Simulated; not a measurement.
Start of a relaxation of (ZnS)5/(CdS)9 wurtzite (0001) superlattice on ZnS (ZnS held in this type, which need not be the stable form):

```yaml
crystal:
  lattice:
    - [3.84492, 0.00000, 0.00000]
    - [-1.92246, 3.32980, 0.00000]
    - [0.00000, 0.00000, 48.34853]
  atoms:
    - { symbol: Zn, position: [0.33333, 0.66667, 0.00000] }
    - { symbol: S, position: [0.33333, 0.66667, 0.04903] }
    - { symbol: Zn, position: [0.66667, 0.33333, 0.06519] }
    - { symbol: S, position: [0.66667, 0.33333, 0.11422] }
    - { symbol: Zn, position: [0.33333, 0.66667, 0.13039] }
    - { symbol: S, position: [0.33333, 0.66667, 0.17942] }
    - { symbol: Zn, position: [0.66667, 0.33333, 0.19558] }
    - { symbol: S, position: [0.66667, 0.33333, 0.24461] }
    - { symbol: Zn, position: [0.33333, 0.66667, 0.26078] }
    - { symbol: S, position: [0.33333, 0.66667, 0.30981] }
    - { symbol: Cd, position: [0.66667, 0.33333, 0.32838] }
    - { symbol: S, position: [0.66667, 0.33333, 0.38470] }
    - { symbol: Cd, position: [0.33333, 0.66667, 0.40327] }
    - { symbol: S, position: [0.33333, 0.66667, 0.45959] }
    - { symbol: Cd, position: [0.66667, 0.33333, 0.47816] }
    - { symbol: S, position: [0.66667, 0.33333, 0.53448] }
    - { symbol: Cd, position: [0.33333, 0.66667, 0.55305] }
    - { symbol: S, position: [0.33333, 0.66667, 0.60937] }
    - { symbol: Cd, position: [0.66667, 0.33333, 0.62795] }
    - { symbol: S, position: [0.66667, 0.33333, 0.68426] }
    - { symbol: Cd, position: [0.33333, 0.66667, 0.70284] }
    - { symbol: S, position: [0.33333, 0.66667, 0.75916] }
    - { symbol: Cd, position: [0.66667, 0.33333, 0.77773] }
    - { symbol: S, position: [0.66667, 0.33333, 0.83405] }
    - { symbol: Cd, position: [0.33333, 0.66667, 0.85262] }
    - { symbol: S, position: [0.33333, 0.66667, 0.90894] }
    - { symbol: Cd, position: [0.66667, 0.33333, 0.92751] }
    - { symbol: S, position: [0.66667, 0.33333, 0.98383] }
```

Level of theory: PBE (plane waves to 420 eV, PAW). Scalar-relativistic, without spin–orbit coupling. Its k-point mesh 9×9×1, Fermi–Dirac width 0.01 eV.

Held fixed: cell quantities a, b, angles; free forces relaxed under 0.02 eV/Å.

### Question
What does it relax into, and how much energy is released?

### Answer
The energy falls by 1.483 eV, and the end has space group P3m1, which the start had and the run cannot lower.

```yaml
crystal:
  lattice:
    - [3.84492, 0.00000, 0.00000]
    - [-1.92246, 3.32980, 0.00000]
    - [0.00000, 0.00000, 48.72267]
  atoms:
    - { symbol: Zn, position: [0.33333, 0.66667, 0.00022] }
    - { symbol: S, position: [0.33333, 0.66667, 0.04826] }
    - { symbol: Zn, position: [0.66667, 0.33333, 0.06500] }
    - { symbol: S, position: [0.66667, 0.33333, 0.11302] }
    - { symbol: Zn, position: [0.33333, 0.66667, 0.12976] }
    - { symbol: S, position: [0.33333, 0.66667, 0.17778] }
    - { symbol: Zn, position: [0.66667, 0.33333, 0.19452] }
    - { symbol: S, position: [0.66667, 0.33333, 0.24254] }
    - { symbol: Zn, position: [0.33333, 0.66667, 0.25917] }
    - { symbol: S, position: [0.33333, 0.66667, 0.30696] }
    - { symbol: Cd, position: [0.66667, 0.33333, 0.33037] }
    - { symbol: S, position: [0.66667, 0.33333, 0.38195] }
    - { symbol: Cd, position: [0.33333, 0.66667, 0.40549] }
    - { symbol: S, position: [0.33333, 0.66667, 0.45708] }
    - { symbol: Cd, position: [0.66667, 0.33333, 0.48063] }
    - { symbol: S, position: [0.66667, 0.33333, 0.53223] }
    - { symbol: Cd, position: [0.33333, 0.66667, 0.55578] }
    - { symbol: S, position: [0.33333, 0.66667, 0.60739] }
    - { symbol: Cd, position: [0.66667, 0.33333, 0.63094] }
    - { symbol: S, position: [0.66667, 0.33333, 0.68254] }
    - { symbol: Cd, position: [0.33333, 0.66667, 0.70610] }
    - { symbol: S, position: [0.33333, 0.66667, 0.75770] }
    - { symbol: Cd, position: [0.66667, 0.33333, 0.78125] }
    - { symbol: S, position: [0.66667, 0.33333, 0.83286] }
    - { symbol: Cd, position: [0.33333, 0.66667, 0.85640] }
    - { symbol: S, position: [0.33333, 0.66667, 0.90799] }
    - { symbol: Cd, position: [0.66667, 0.33333, 0.93157] }
    - { symbol: S, position: [0.66667, 0.33333, 0.98343] }
```
